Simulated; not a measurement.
A set of cells, compared by their band gap.

Cell A: BP (P4₂/mnm), 8 atoms in the cell; this is a structure built by hand that this text hasn't matched to a measured one, k-point mesh 10×6×6 on the run's own vectors.
```yaml
crystal:
  lattice:
    - [0.00000, 0.00000, 3.20557]
    - [5.56830, 0.00000, 0.00000]
    - [0.00000, 5.56830, 0.00000]
  atoms:
    - { symbol: B, position: [0.00000, 0.17830, 0.17830] }
    - { symbol: B, position: [0.00000, 0.82170, 0.82170] }
    - { symbol: P, position: [0.00000, 0.81938, 0.18062] }
    - { symbol: P, position: [0.00000, 0.18062, 0.81938] }
    - { symbol: P, position: [0.50000, 0.68062, 0.68062] }
    - { symbol: P, position: [0.50000, 0.31938, 0.31938] }
    - { symbol: B, position: [0.50000, 0.32170, 0.67830] }
    - { symbol: B, position: [0.50000, 0.67830, 0.32170] }
```

Cell B: BP (Pm-3n), 12 atoms in the cell; this is a structure built by hand that this text hasn't matched to a measured one, k-point mesh 6×6×6 on the run's own vectors.
```xyz
12
Lattice="5.5932 0.0000 0.0000 0.0000 5.5932 0.0000 0.0000 0.0000 5.5932" Properties=species:S:1:pos:R:3 pbc="T T T"
B      1.3983     0.0000     2.7966
B      4.1949     0.0000     2.7966
B      2.7966     1.3983     0.0000
B      2.7966     4.1949     0.0000
B      0.0000     2.7966     1.3983
B      0.0000     2.7966     4.1949
P      0.0000     1.3983     2.7966
P      0.0000     4.1949     2.7966
P      1.3983     2.7966     0.0000
P      4.1949     2.7966     0.0000
P      2.7966     0.0000     4.1949
P      2.7966     0.0000     1.3983
```

All numbers come from an electronic-structure code, plane waves with PAW, the program's default PAW set, cutoff 420 eV, 500 eV for r2SCAN. The structures are at rest with PBE; other levels are single points on them. HSE06 runs on coarser k-point meshes, its gaps mended by the PBE difference between the two meshes. Neutral cells; Fermi-Dirac smearing of at most 0.05 eV in the solids, energies taken to zero width. The lattices are those relaxed with PBE, so at other levels the solids can be strained, which adds to the spread. The structures are the rest points that the relaxations reached, not proven lowest. A dispersion term ran beside these levels; it doesn't touch the electrons. Gaps are highest filled to lowest empty Kohn-Sham level on the run's k-point mesh, states of defects and surfaces included; edges off the mesh make the true gap smaller, and under 0.08 eV counts as none.

**Question.** Give the band gap (eV) at the level r2SCAN, cell by cell.

**Answer.** 
```
system           r2SCAN
------  ---------------
A       0.58 (indirect)
B       0.70 (indirect)
```

With r2SCAN the value of B exceeds that of A by 0.12 eV.

**Question.** And at the other levels?

**Answer.** 
| system | PBE | HSE06 |
|---|---|---|
| A | 0.47 (indirect) | 1.12 |
| B | 0.67 (indirect) | 1.36 |

With PBE the value of B exceeds that of A by 0.2 eV. With HSE06 the value of B exceeds that of A by 0.24 eV.
